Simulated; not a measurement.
**How far PBE and PBEsol part for ZnCu2SnSe4, biaxial strain −1.08 %, plane normal [001], relaxed out of plane**

The reference is ZnCu2SnSe4 (space group I-4, No. 82; a = 5.7636 Å, c = 11.5260 Å). Axes: x, y, z lie along a, b, c of the conventional cell.

(Cell as relaxed with PBE.)

Levels (PAW): PBE (420 eV, no SOC); PBEsol (420 eV, no spin-orbit coupling).

Each level relaxes its own structure.

```csv
base,PBE,PBEsol
volume per atom,23.93 Å³,22.65 Å³
lattice parameter a,5.764 Å,5.658 Å
band gap,zero,zero
```

Now apply this change: biaxial strain −1.08 %, plane normal [001], relaxed out of plane (Cartesian); in-plane vectors clamped, the third vector and the atoms free.

| quantity | PBE | PBEsol |
|---|---|---|
| energy relative to the base (free energy F) | +1.2 meV/atom | ___ |
| pressure (mean of the normal stresses, compression positive) | 0.5 GPa | ___ |
| volume per atom | 23.72 Å³ | ___ |

Task: Given the PBE results, estimate those of PBEsol.

Result: 
- energy relative to the base (free energy F), PBEsol: +1.2 meV/atom
- pressure (mean of the normal stresses, compression positive), PBEsol: 0.5 GPa
- volume per atom, PBEsol: 22.46 Å³

PBE's volume per atom lies 1.26 Å³ above PBEsol's (5.6 %); the two agree on the energy relative to the base and pressure. Neither level is exact; PBEsol is the comparison here, not a measurement.

A case with no gap was solved on a k-mesh chosen for an insulator, which is coarse for it. Whether these cells are dynamically stable was not tested. All final runs are without spin polarisation. Gaps under 0.05 eV, about the width of the smearing, are given as zero. A zero or small gap of ZnCu2SnSe4 can be the functional's error rather than a property of the material.
